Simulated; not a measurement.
Several settings converged on Nb3Sn (Pmm2, 8 atoms in the cell)

```
Nb3Sn
1.0
    5.30587     0.00000     0.00000
    0.00000     5.30587     0.00000
    0.00000     0.00000     5.30587
Nb Sn
6 2
Direct
  0.25942   0.00000   0.50000
  0.50000   0.25000   0.00000
  0.50000   0.75000   0.00000
  0.75000   0.00000   0.50000
  0.00000   0.50000   0.75000
  0.00000   0.50000   0.25000
  0.50000   0.50000   0.50000
  0.00000   0.00000   0.00000
```

Base method: PBE (plane waves, PAW).

Base settings: basis.ecutwfc = 420 eV; kpoints.mp_grid.grid = 3 3 3; hamiltonian.xc = pbe; hamiltonian.pseudopotentials = {kind: paw} (the program's default PAW files); scf.occupations.method = fermi_dirac; scf.occupations.width = 0.1 eV.

The count of work is k-points × plane waves × bands × iterations; it is no time. Core times come from one kind of shared machine, to one figure; runs under 30 s give none.

**Shifted k-point meshes**

In this ladder: kpoints.mp_grid.shift = 0.5 0.5 0.5.

Only quantities that move along the ladder and can be compared are tabulated.

| kpoints.mp_grid.grid | free energy less the last step's (meV/atom) | pressure (GPa) | largest difference of a force vector from the last step's (eV/Å) | count of work / last | core time / last (rough) |
|---|---|---|---|---|---|
| 1 1 1 | 1199.74 | 19.14 | 1.350 | 0.0049 | – |
| 3 3 3 | 19.85 | 1.24 | 0.120 | 0.023 | – |
| 5 5 5 | -2.60 | 1.22 | 0.038 | 0.079 | – |
| 7 7 7 | -0.93 | 1.34 | 0.002 | 0.19 | 0.1 |
| 9 9 9 | -0.22 | 1.37 | 0.001 | 0.36 | 0.4 |
| 14 14 14 | 0.00 | 1.37 | 0.000 | 1.0 | 1 |

Coarsest kpoints.mp_grid.grid that holds the pressure within 0.2 GPa of the last step, with all finer ones: 3 3 3, at 0.023 of the last step's count of work; the step before is off by 18 GPa.

Coarsest kpoints.mp_grid.grid that holds the free energy within 2 meV/atom of the last step, with all finer ones: 7 7 7, at 0.19 of the last step's count of work and about 0.1 of the last step's time; the step before is off by 2.6 meV/atom.

Coarsest kpoints.mp_grid.grid that holds the forces within 0.01 eV/Å of the last step, with all finer ones: 7 7 7, at 0.19 of the last step's count of work and about 0.1 of the last step's time; the step before is off by 0.038 eV/Å.

**The width of Fermi-Dirac smearing**

In this ladder: kpoints.mp_grid.grid = 5 5 5.

Narrow widths need finer meshes than wide ones, so the last steps can hold mesh noise.

Only quantities that move along the ladder and can be compared are tabulated; pressure and forces are left out, as mesh noise rules them at narrow widths.

```csv
scf.occupations.width,free energy less the last step's (meV/atom),energy extrapolated to zero width less the last step's (meV/atom)
1 eV,-1424.90,-18.54
0.5 eV,-357.49,-28.76
0.3 eV,-131.12,-19.95
0.1 eV,0.00,0.00
```

Widest scf.occupations.width that holds the free energy within 5 meV/atom: not settled: the last two steps still differ by 130 meV/atom, over half the tolerance, so the ladder does not show it.

Widest scf.occupations.width that holds the energy extrapolated to zero width within 2 meV/atom: not settled: the last two steps still differ by 20 meV/atom, over half the tolerance, so the ladder does not show it.

The extrapolation to zero width removes most of the smearing's effect on the energy.

**The mesh under tetrahedron occupations**

In this ladder: scf.occupations.method = tetrahedron; scf.occupations.width = default.

Only quantities that move along the ladder and can be compared are tabulated.

```csv
kpoints.mp_grid.grid,free energy less the last step's (meV/atom),pressure (GPa),largest difference of a force vector from the last step's (eV/Å),count of work / last,core time / last (rough)
3 3 3,-17.15,0.96,0.146,0.016,–
4 4 4,-6.77,0.92,0.090,0.047,–
5 5 5,2.16,1.21,0.130,0.054,–
8 8 8,-1.13,1.18,0.032,0.24,0.1
12 12 12,-0.27,1.18,0.012,0.67,0.6
15 15 15,0.00,1.18,0.000,1.0,1
```

Coarsest kpoints.mp_grid.grid that holds the pressure within 0.2 GPa of the last step, with all finer ones: 5 5 5, at 0.054 of the last step's count of work; the step before is off by 0.26 GPa.

Coarsest kpoints.mp_grid.grid that holds the forces within 0.02 eV/Å: not settled: the last two steps still differ by 0.012 eV/Å, over half the tolerance, so the ladder does not show it.

Coarsest kpoints.mp_grid.grid that holds the free energy within 2 meV/atom of the last step, with all finer ones: 8 8 8, at 0.24 of the last step's count of work and about 0.1 of the last step's time; the step before is off by 2.2 meV/atom.

On the base run: the starting cell has typed, rounded lattice constants, without a prior relaxation at this level. Its lattice was rescaled by up to half a per cent. One atom was moved a little off its site on purpose. Spin polarisation is off. The program's pressure includes its estimate of the finite-basis (Pulay) stress. Without a gap this mesh is coarse (it stands for a supercell whose shortest vector is 16 Å).

Left out of this page: 2 runs of the series outside the window shown, repeating another row's setting, or not comparable.

Keys are those of the program.
